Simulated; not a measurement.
Response to strain in Ga2O3

Take Ga2O3 in the corundum structure (space group R-3c, No. 167; a = 4.9846 Å, c = 13.4416 Å (hexagonal axes)) as the base. Axes: x lies along a and z along c of the hexagonal cell.

Isotropic strains scale the cell with the fractional atomic positions kept as in the base. Under shear the atoms relax in the fixed strained cell; under stress the whole cell relaxes.

All numbers come from r2SCAN, no spin-orbit coupling.

```tsv
variant	smallest direct gap	electron mass	shortest interatomic distance
base	3.81 eV	0.25 mₑ (at Γ)	192.5 pm
isotropic strain −1.21 %	4.25 eV	0.26 mₑ (at Γ)	190.2 pm
isotropic strain −0.42 %	(withheld)	0.26 mₑ (at Γ)	191.7 pm
uniaxial stress, 2 GPa compression along z	(withheld)	0.25 mₑ (at Γ)	192.4 pm
tensor shear ε_xy = +0.74 %	(withheld)	0.25 mₑ (at Γ)	191.7 pm
uniaxial stress, 2 GPa tension along z	3.76 eV	0.25 mₑ (at Γ)	192.7 pm
tensor shear ε_yz = +2.61 %	3.77 eV	0.25 mₑ (at Γ)	(withheld)
uniaxial stress, 2 GPa tension along x	3.76 eV	0.25 mₑ (at Γ)	192.4 pm
```

Q: Complete the table.

A: 
- isotropic strain −0.42 %, smallest direct gap: 3.96 eV
- uniaxial stress, 2 GPa compression along z, smallest direct gap: 3.85 eV
- tensor shear ε_xy = +0.74 %, smallest direct gap: 3.78 eV
- tensor shear ε_yz = +2.61 %, shortest interatomic distance: 190.5 pm

Masses are band curvatures over ±0.01 Å⁻¹ around the edge. Beyond what the load breaks, stability against distortions was not tested.
